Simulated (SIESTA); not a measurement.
## Several settings converged on Sn (Imma, 2 atoms in the cell)

```yaml
crystal:
  lattice:
    - [-2.92374, 2.92374, 1.59477]
    - [2.92374, -2.92374, 1.59477]
    - [2.92374, 2.92374, -1.59477]
  atoms:
    - { symbol: Sn, position: [0.26568, 0.76568, 0.50000] }
    - { symbol: Sn, position: [0.00000, 0.00000, 0.00000] }
```

Base method: SIESTA with GGA PBE, numerical atomic orbitals DZP, PseudoDojo PBE standard norm-conserving potentials (rewritten from UPF to PSML).

Base settings: XC.functional = GGA; XC.authors = PBE; potentials = PseudoDojo PBE standard; PAO.BasisSize = DZP; PAO.EnergyShift = 0.01 Ry; MeshCutoff = 400 Ry; kgrid.MonkhorstPack = 4 4 4; OccupationFunction = MP; OccupationMPOrder = 0; ElectronicTemperature = 100 meV.

**The cutoff for other potential files**

Level: DFT, GGA PBE, numerical atomic orbitals DZP, PseudoDojo PBE stringent norm-conserving potentials (rewritten from UPF to PSML).

In this ladder: pseudopotentials = PseudoDojo PBE stringent.

The second cell is the first with its lattice scaled by 0.98.

The k-point mesh stays at the base's, so the ladder's end is converged at best in this setting alone.

Only quantities that move along the ladder and can be compared are tabulated.

| MeshCutoff | free energy less the last step's (meV/atom) | energy of the compressed cell less the first (meV/atom) | pressure (GPa) | largest difference of a force vector from the last step's (eV/Å) |
|---|---|---|---|---|
| 180 Ry (210 Ry used) | -5.93 | -37.05 | -5.07 | 0.005 |
| 220 Ry (259 Ry used) | -3.34 | -37.24 | -5.12 | 0.010 |
| 280 Ry (372 Ry used) | -1.00 | -37.71 | -5.15 | 0.004 |
| 340 Ry (372 Ry used) | -1.03 | -37.70 | -5.17 | 0.006 |
| 400 Ry (404 Ry used) | -0.82 | -37.58 | -5.13 | 0.003 |
| 480 Ry (582 Ry used) | -0.19 | -37.97 | -5.14 | 0.001 |
| 600 Ry (662 Ry used) | -0.10 | -37.77 | -5.15 | 0.001 |
| 800 Ry (838 Ry used) | 0.00 | -37.74 | -5.16 | 0.000 |

Coarsest MeshCutoff that holds the free energy within 0.5 meV/atom of the last step, with all finer ones: 480 Ry (582 Ry used); the step before is off by 0.82 meV/atom.

Coarsest MeshCutoff that holds the pressure within 0.05 GPa of the last step, with all finer ones: 220 Ry (259 Ry used); the step before is off by 0.09 GPa.

Coarsest MeshCutoff that holds the energy of the compressed cell less the first within 0.2 meV/atom of the last step, with all finer ones: 600 Ry (662 Ry used); the step before is off by 0.24 meV/atom.

The energy difference between the two cells stays within 1 meV/atom of the last step's from 180 Ry on, the total only from 400 Ry on: much of the error is common to both cells and cancels.

Converged in MeshCutoff doesn't mean converged in the basis: at 400 Ry and DZP the pressure is -5.13 GPa with these potentials and 2.54 GPa with the standard ones. SIESTA builds its orbitals anew for each potential, so this difference also holds a change of basis, and neither value is a converged pressure of the crystal.

**The setting basis size**

Level: DFT, GGA PBE, numerical atomic orbitals TZDP, PseudoDojo PBE standard norm-conserving potentials (rewritten from UPF to PSML).

Moved along: PAO.BasisSize.

The second cell is the first with its lattice scaled by 0.98.

The mesh stays at the base's, so the ladder's end is converged at best in this setting alone.

The sets are ordered by size and need not be nested.

Only quantities that move along the ladder and can be compared are tabulated.

```tsv
basis (functions)	energy of the compressed cell less the first (meV/atom)	pressure (GPa)	largest difference of a force vector from the last step's (eV/Å)
SZ (18)	74.96	5.09	0.026
DZ (26)	36.26	1.59	0.027
SZP (28)	53.92	3.34	0.009
DZP (36)	43.85	2.54	0.011
TZP (44)	45.08	2.59	0.007
TZDP (54)	46.08	2.66	0.000
```

State of the energy of the compressed cell less the first at the end of the ladder: still drifting one way, by 2.2 meV/atom over the last two steps, so the last step is no safe reference.

Coarsest basis (functions) that holds the pressure within 1 GPa of the last step, with all finer ones: SZP (28); the step before is off by 1.1 GPa.

On the base run: the starting cell has typed, rounded lattice constants, without a prior relaxation at this level. Its lattice was rescaled by up to half a per cent. One atom was moved a little off its site on purpose. Values carry the incompleteness of an atom-centred basis. Without a gap this mesh is coarse (it stands for a supercell whose shortest vector is 13 Å).
